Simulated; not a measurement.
Start from NaNbO₃ in the cubic perovskite structure (space group Pm-3m, No. 221; a = 3.944 Å; a model cell).

The values are results of PBEsol, spin-orbit coupling left out, not measurements.

One change was made to it. Results:

```json
[
 {"quantity": "band gap", "base": "1.64 eV", "after": "zero"},
 {"quantity": "density", "base": "4.44 g/cm³", "after": "3.93 g/cm³"}
]
```

Which of these changes matches the shifts?
A) Na → Mg
B) Na → H
C) O → S

B, Na → H. For comparison, the density in the other runs: O → S gives 3.21 g/cm³; Na → Mg gives 4.42 g/cm³.

Stability against distortions was not tested. As relaxed here, NbHO3, NaNbS3 and MgNbO3 are hypothetical phases, not in the database extracts checked. No Hubbard U is applied, and correlation can decide whether such a compound is a metal. The final runs are not spin-polarised. An odd electron count without spin: MgNbO3. Many cubic perovskites are stable only at high temperature; tilts and polar distortions were not tested. NaNbS3 has a high density of states at the Fermi level and may be magnetic at this level.
